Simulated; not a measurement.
Defect migration in wurtzite GaN: O-vacancy pair (O on one host N site, one N site vacant), charge state +2. Level of theory: PBE, PAW (plane waves to 420 eV).

Settings: 72 host sites, the relaxed PBE lattice, one k-point at (0.125, 0.250, 0.250), smearing 0.01 eV, spin-restricted, no image-charge correction. No zero-point or tunnelling terms. The charge state is imposed; whether it is stable for some Fermi level was not computed. Forms of the defect that were not tried may lie lower. The start lies 0.063 eV above the lowest site run (PBE).

Barriers: single points on a 2×2×2 k-point mesh shifted by half a step along c at the bands' geometries.

The step: a nearby N atom hops onto the vacant site (O-vacancy distance between ideal sites 3.21 Å before the hop and 3.22 Å after it); the atom moves 3.20 Å along (-0.34, -0.67, -0.50) of the unit cell; the moving atom starts with neighbours Ga at 1.94, Ga at 1.95, Ga at 1.99, Ga at 2.00 Å and ends with Ga at 1.93, Ga at 1.94, Ga at 1.97, Ga at 2.02 Å.

Question: Predict the migration barrier of this step from PBE, PAW.

Answer: 3.50 eV forward and 3.47 eV backward. At the saddle the moving atom has neighbours Ga at 1.83, Ga at 1.89, Ga at 2.14 Å. The saddle point's order was not checked.
